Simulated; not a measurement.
zinc blende HgS, (111) cell, strained to CdSe (HgS held in this type, which need not be the stable form; held in plane at the lattice of CdSe): strain +3.41 and +3.41 % in plane, -2.56 % along the normal after relaxing.

```yaml
crystal:
  lattice:
    - [4.38128, 0.00000, 0.00000]
    - [-2.19064, 3.79430, 0.00000]
    - [0.00000, 0.00000, 10.11185]
  atoms:
    - { symbol: Hg, position: [0.00000, 0.00000, 0.99605] }
    - { symbol: S, position: [0.00000, 0.00000, 0.25395] }
    - { symbol: Hg, position: [0.33333, 0.66667, 0.32938] }
    - { symbol: S, position: [0.33333, 0.66667, 0.58729] }
    - { symbol: Hg, position: [0.66667, 0.33333, 0.66271] }
    - { symbol: S, position: [0.66667, 0.33333, 0.92062] }
```

Levels used, each named beside its values: PBE (plane waves to 420 eV, PAW); PBE with spin-orbit coupling (plane waves to 420 eV, PAW); HSE06 (plane waves to 420 eV, PAW). Geometries and values that name no level are of the first. Values not marked SOC have no spin–orbit coupling. Its k-point mesh 9×9×3, Fermi–Dirac width 0.01 eV. HSE06 ran on meshes of its own (6×6×2); its edges and gaps are taken over the mesh and over extra points off it, mostly where PBE has its edges.

All levels ran on one geometry.

| level | mesh | gap (eV) | valence edge over the mean potential (eV) | conduction edge (eV) |
|---|---|---|---|---|
| PBE | 9×9×3 | under 0.05 | – | – |
| HSE06 | 6×6×2 | … | … | … |
| PBE+SOC | 9×9×3 | under 0.05 | – | – |

**Question.** Fill in the missing entries.

**Answer.** 
- HSE06, gap (eV): 0.25
- HSE06, valence edge over the mean potential (eV): 1.07
- HSE06, conduction edge (eV): 1.32
